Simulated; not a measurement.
## How the band gap of Ga2Se3 (Cc, No. 9) moves with the method

The reference, 2.05 eV (measured, temperature not stated, no zero-point or thermal correction, compiled measured gap; kind and temperature not stated; as tabulated in Kothakonda et al. (2022), arXiv:2208.02841), is not set against levels without spin–orbit coupling, which matters for this solid.

| level (code) | value (eV) | cell (Å³/atom) |
|---|---|---|
| LDA | ___ | 23.38 |
| PBEsol | 1.08 | 24.33 |
| HSE06 | 2.10 | 24.33 |
| PBE0 | 2.72 | 24.33 |

### Question
What belongs in the gaps?

### Answer

- LDA, value (eV): 1.06

Computed values are for a static lattice. Spin–orbit coupling is included only where a level's name says +SOC; with heavier elements it mostly lowers gaps and can invert bands.  LDA, PBEsol, HSE06, PBE0: the gap is read on the k mesh or supercell of the run alone and can be too large. Values are at the level's own equilibrium cell; HSE06 at the PBEsol cell; PBE0 at the PBEsol cell. K meshes differ between the levels. The program's density-functional and Hartree–Fock values are scalar-relativistic unless marked +SOC, with PAW data made under PBE.
